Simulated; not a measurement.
H on the 1x1 (110) surface of RhAl (cut with top plane Al + Rh), one in a 1x1 cell, energies for each (12.7 Å²). Energies are against ½ H2(g), without zero-point or thermal terms; each row is named by its start.

Level of theory: PBE (plane waves to 420 eV, PAW).

Problem. Which site binds most strongly?
A. top Rh
B. hollow Al-Rh-Rh
C. top Al

Solution. B, hollow Al-Rh-Rh. Adsorption energies: hollow Al-Rh-Rh -0.44 eV; top Rh -0.28 eV; top Al 0.79 eV.
